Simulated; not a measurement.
Consider a 12-atom supercell of W in the bcc (W type) structure (space group Im-3m, No. 229; a = 3.184 Å) at its relaxed geometry.

The values are results of DFT with PBE, PAW potentials and a 420 eV plane-wave cutoff, scalar-relativistic without spin-orbit coupling, not measurements.

Base values:

| Item | Result |
|---|---|
| Mean distance from the defect site to its nearest host atoms | 5.21 bohr |
| Pressure | 0.1 GPa |

Now apply this change: a neutral Pd on a W site (arrangement B), atoms relaxed at fixed cell, starting from a slightly rattled geometry.

Tabulated Pauling electronegativity and covalent radius: W 2.36, 1.62 Å; Pd 2.20, 1.39 Å.

Task: Estimate the effect on the mean distance from the defect site to its nearest host atoms, largest displacement of a host atom from its site in the perfect cell and pressure.

Result: The mean distance from the defect site to its nearest host atoms rises by 0.02 bohr, from 5.21 bohr to 5.23 bohr; the largest displacement of a host atom from its site in the perfect cell is 0.05 Å; the pressure decreases by 0.9 GPa, from 0.1 GPa to -0.8 GPa.

The cell is small, so the values are those of an ordered compound at a high defect concentration; dilute-limit values will differ. The final runs are not spin-polarised. The defect cell is not spin-polarised.
